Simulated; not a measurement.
# Si on the 1x1 (100) surface of rock-salt MgO (cut with top plane Mg + O), one in a 2x2 cell, started at the site 'top O'

Host crystal: rock-salt MgO, with a band gap (PBE, scalar-relativistic without spin-orbit coupling).

These are PBE (plane waves to 420 eV, PAW) values and carry that method's errors.

Slab: 33 atoms, 6.4 Å thick at the start under the adsorbate (thin: gaps and levels are the slab's own); k 3x3x1, smearing 0.01 eV, dipole-corrected; 16 atoms held, the rest relaxed; symmetry of the start imposed; spin-polarised, ending with about 2.0 μB a cell; orders that need a larger cell were not tried, no spin-orbit, no U, no dispersion correction. At the end it sits on top of one O, with 4 Mg farther off. In PBE it is, or lies within 0.03 eV of, the lowest of the starts that converged.

```json
{
 "adsorption_energy_against_bulk_silicon_per_atom": "2.76 eV",
 "change_of_the_step_from_the_bottom_to_the_top_vacuum_level_against_the_clean_slab": "1.78 eV",
 "energy_released_by_relaxation": "0.33 eV",
 "height of the binding atom over the mean of the host atoms within 0.3 Å of the top one": "1.919 Å",
 "magnetic_moment_of_the_cell": "2.00 μB",
 "nearest_host_atoms_of_the_binding_atom": "O at 1.86 Å, Mg at 2.91 Å, Mg at 2.91 Å",
 "largest_move_of_a_host_atom": "0.08 Å",
 "cost": "about 7 core-minutes (a rough figure)"
}
```

A negative adsorption energy means that the adsorbate is more stable on the surface than in its reference, which here is bulk silicon and not a free Si atom.
